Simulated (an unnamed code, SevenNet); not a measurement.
# Lattice constant a of cubic perovskite TlCdF3 at several levels of theory

No measured value is used here.

```tsv
level (code)	value (Å)
SevenNet-0	4.493
LDA (unnamed code)	…
PBE (unnamed code)	4.489
PBEsol (unnamed code)	4.399
PBEsol+SOC (unnamed code)	4.397
r²SCAN (unnamed code)	4.409
r²SCAN+SOC (unnamed code)	4.407
HSE06 (unnamed code)	…
PBE0 (unnamed code)	…
```

Question: What belongs in the gaps?

Answer: 
- LDA (unnamed code), value (Å): 4.321
- HSE06 (unnamed code), value (Å): 4.448
- PBE0 (unnamed code), value (Å): 4.445

Density-functional levels without +SOC have no spin–orbit coupling. Cutoffs and k meshes differ between the levels. The unnamed code's density-functional and Hartree–Fock values are scalar-relativistic unless marked +SOC, with PAW data made under PBE.

Machine-learned potentials (SevenNet-0) are trained on DFT data: a solid inside that data is no test of them.
